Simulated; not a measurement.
Response to strain and stress in Ni

Consider Ni in the fcc (Cu type) structure (space group Fm-3m, No. 225; a = 3.5206 Å; ferromagnetic; relaxed with 0.1 eV smearing). Axes: x, y, z lie along the cube axes.

Strains are applied to the cell and any free atomic positions relax; under stress the whole cell relaxes.

Level of theory: PBE (PAW, no spin-orbit coupling).

Candidates:
(a) uniaxial stress, 1 GPa compression along x
(b) uniaxial strain ε_xx = +1.05 %
(c) isotropic strain +3.67 %
(d) isotropic strain −4.79 %

Notes on the quantities. energy relative to the base: free energy F.

Task: Order them by energy relative to the base, highest first.

Result: (d) isotropic strain −4.79 % (+168 meV/atom), (c) isotropic strain +3.67 % (+71 meV/atom), (b) uniaxial strain ε_xx = +1.05 % (+1.0 meV/atom), (a) uniaxial stress, 1 GPa compression along x (+0.2 meV/atom)

Other magnetic orders, which the real material may have, were not ruled out. Stability under load was not tested beyond the relaxation.
